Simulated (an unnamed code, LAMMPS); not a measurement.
Liquid Al, 864 atoms, one frame of classical dynamics at 1000 K, cell scaled from the potential's lattice parameter to the PBE one and held. Cell 25.21 × 25.21 × 25.21 Å, Al864, 864 atoms. Prepared with Mendelev's EAM (Al_mm.eam.fs) in LAMMPS: 30 ps at 1000 K at fixed volume, last frame. The 60 atoms nearest one atom, with forces from PBE, support functions at accuracy medium on the grid of 420 eV (unnamed code) on the whole cell:

```
x (Å)        y       z  Fx (eV/Å)     Fy     Fz
------  ------  ------  ---------  -----  -----
0.000    0.000   0.000       0.41   0.55   0.13
-2.163  -1.169  -0.923      -0.11   0.11   0.15
1.931   -0.429   1.864       0.08   0.10   0.07
-0.738  -2.406   1.237      -1.24   0.88  -0.55
-1.181   1.809  -1.920       0.50  -0.20   0.58
0.526   -0.342  -2.871       0.18  -0.01   0.49
1.821   -2.475  -0.801       0.34   0.04   0.35
-0.207   3.044   1.219       0.33  -0.42  -0.47
-2.508   0.604   2.089       0.18   0.81  -0.59
-0.162   1.087   3.300       0.04  -1.47  -0.93
3.451    1.031  -0.035      -0.49  -1.85   1.04
-0.500  -3.273  -1.750      -0.26   0.59   0.06
1.211    3.464  -1.194      -1.85   0.25  -0.14
-3.727   1.043  -0.646       0.60   0.22   0.38
1.489   -3.163   2.004       1.60  -0.46   0.49
3.256   -0.684  -2.277      -0.33   0.71   0.39
-1.665  -1.491  -3.508      -0.54  -0.07  -0.41
-3.771  -1.457   1.272      -0.34  -0.30   0.09
-2.640   3.337   0.074      -0.09   0.16  -0.90
2.242    1.496  -3.519       0.38   0.64  -0.64
2.430    2.261   2.974      -0.20  -2.55   1.74
0.635   -1.540   4.181       0.05  -0.99  -0.04
2.840    3.420   1.040       0.26   1.72  -2.46
-1.885  -1.154   4.116      -0.31  -0.07  -0.67
4.243   -1.923   0.780      -0.03   0.04  -0.21
3.503    2.910  -1.556       1.87   1.24  -1.46
0.188   -4.804   0.243       0.41  -0.15   0.97
1.483   -2.892  -3.612       0.52   0.50   0.93
-1.615   1.133  -4.566       1.02   0.45  -0.84
-3.652   0.246  -3.464      -1.06  -0.25   0.86
-2.474   3.744   2.610      -1.06  -1.47   1.31
-2.784  -4.379  -0.581       0.38  -0.65   0.16
-2.866  -3.970   2.050      -0.32   1.87   0.48
0.095    3.472  -4.021      -0.30   0.34   0.21
-4.008  -2.775  -2.127       0.23  -0.54  -1.71
4.625    0.189   2.668      -0.19   0.17   0.18
-3.229   3.202  -2.862       0.05   0.45   0.03
2.461    0.081   4.790       0.21   0.49  -0.05
-0.749  -4.349   3.147       1.70  -0.44   0.52
-0.938   5.259  -1.273       0.49  -1.17   0.47
-5.309  -0.888  -1.213      -0.68   0.59  -0.12
-2.592   1.830   4.519      -0.01  -0.67   0.05
1.397    4.498   2.886      -0.70   0.57  -0.71
0.296    2.952   4.765       0.59   0.69   1.27
-5.012   2.673   1.315      -0.12   0.14  -0.60
0.517   -0.407  -5.823       0.04   0.14   0.16
3.873   -2.543   3.614      -0.91   0.39  -0.22
4.866   -2.611  -2.257      -0.47  -1.01   0.18
-1.650   5.579   1.340       2.29   1.44  -0.67
5.931    0.124  -0.689      -0.65   0.43  -1.30
1.620   -5.384  -2.054       0.02   0.18   0.27
-4.681  -0.148   3.774      -0.17  -0.55   0.25
-0.482  -3.167  -5.103      -0.68  -0.57  -1.29
5.433    2.792   0.638       0.31  -0.12   0.13
-1.505  -5.056  -3.280      -0.34  -0.57  -0.01
3.912   -0.942  -4.857       0.05  -0.18  -0.09
-5.441  -3.291   0.031      -0.83   0.01  -0.19
1.870    6.068  -0.386      -0.24  -0.58   0.31
-6.274   0.083   1.239       0.84  -0.11   0.13
2.648   -5.716   1.406      -0.25   0.70   0.43
```
